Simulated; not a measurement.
# A computed series for SiC: response to strain

Base system: SiC in the wurtzite structure (space group P6_3mc, No. 186).

```
CELL_PARAMETERS angstrom
      3.05640     0.00000     0.00000
     -1.52820     2.64692     0.00000
      0.00000     0.00000     5.01582
ATOMIC_POSITIONS crystal
  Si 0.33333 0.66667 0.99959
  Si 0.66667 0.33333 0.49959
  C  0.33333 0.66667 0.37541
  C  0.66667 0.33333 0.87541
```

Cartesian axes are those of the cell as printed.

Strains are applied to the cell and any free atomic positions relax.

Calculations: plane-wave PAW DFT at the LDA level (unnamed code 420 eV), spin-orbit coupling left out.

Candidates:
(a) uniaxial strain ε_zz = −3.00 %
(b) uniaxial strain ε_zz = −2.40 %
(c) uniaxial strain ε_zz = −1.80 %

Notes on the quantities. energy relative to the base: free energy F.

Problem. Order them by energy relative to the base, highest first.

Solution. (a) uniaxial strain ε_zz = −3.00 % (+17 meV/atom), (b) uniaxial strain ε_zz = −2.40 % (+11 meV/atom), (c) uniaxial strain ε_zz = −1.80 % (+5.9 meV/atom)

Stability against distortions was not tested.
